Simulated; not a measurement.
# NbSi2: point defects

Consider an 18-atom supercell of NbSi$_{2}$ (space group P6_222, No. 180) at its relaxed geometry.

```yaml
crystal:
  lattice:
    - [7.15133, -4.12882, 0.00000]
    - [2.38378, 4.12882, 0.00000]
    - [0.00000, 0.00000, 6.57584]
  atoms:
    - { symbol: Nb, position: [0.25000, 0.25000, 0.00000] }
    - { symbol: Nb, position: [0.75000, 0.75000, 0.00000] }
    - { symbol: Nb, position: [0.00000, 0.50000, 0.33333] }
    - { symbol: Nb, position: [0.50000, 0.00000, 0.33333] }
    - { symbol: Nb, position: [0.75000, 0.25000, 0.66667] }
    - { symbol: Nb, position: [0.25000, 0.75000, 0.66667] }
    - { symbol: Si, position: [0.92017, 0.23949, 0.00000] }
    - { symbol: Si, position: [0.42017, 0.73949, 0.00000] }
    - { symbol: Si, position: [0.34034, 0.50000, 0.33333] }
    - { symbol: Si, position: [0.84034, 0.00000, 0.33333] }
    - { symbol: Si, position: [0.92017, 0.76051, 0.66667] }
    - { symbol: Si, position: [0.42017, 0.26051, 0.66667] }
    - { symbol: Si, position: [0.07983, 0.76051, 0.00000] }
    - { symbol: Si, position: [0.57983, 0.26051, 0.00000] }
    - { symbol: Si, position: [0.65966, 0.50000, 0.33333] }
    - { symbol: Si, position: [0.15966, 0.00000, 0.33333] }
    - { symbol: Si, position: [0.07983, 0.23949, 0.66667] }
    - { symbol: Si, position: [0.57983, 0.73949, 0.66667] }
```

One neutral defect a cell, atoms relaxed at fixed cell.

Calculations: PBEsol/PAW, no SOC, earlier PAW set.

```json
[
 {"case": "perfect supercell", "pressure": "0.0 GPa", "largest displacement of a host atom from its site in the perfect cell": "–"},
 {"case": "Nb on a Si site (antisite)", "pressure": "6.6 GPa", "largest displacement of a host atom from its site in the perfect cell": "0.76 Å"},
 {"case": "Si on a Nb site (antisite)", "pressure": "0.3 GPa", "largest displacement of a host atom from its site in the perfect cell": "0.37 Å"},
 {"case": "Al on a Si site", "pressure": "(withheld)", "largest displacement of a host atom from its site in the perfect cell": "(withheld)"},
 {"case": "Pb on a Si site, unshaken start", "pressure": "8.8 GPa", "largest displacement of a host atom from its site in the perfect cell": "0.16 Å"},
 {"case": "V on a Nb site", "pressure": "-3.7 GPa", "largest displacement of a host atom from its site in the perfect cell": "0.06 Å"}
]
```

Task: Some entries are withheld; estimate them.

Result: 
- Al on a Si site, pressure: 2.0 GPa
- Al on a Si site, largest displacement of a host atom from its site in the perfect cell: 0.07 Å

The magnetic state is the one reached from the starting moments; the real material's order can differ, and small cells can't hold many antiferromagnetic ones. In so small a cell the defect repeats every few ångströms: this is an ordered compound, not a dilute defect. The Pb cell started from the unshaken host sites, where this supercell leaves it no symmetry (P1); the other defects started slightly shaken. Seeded moments were not kept for V on a Nb site. Spin-polarised in the final run: V on a Nb site; the other runs are not. An odd electron count without spin: Nb7Si11, Nb5Si13 and Nb6AlSi11.
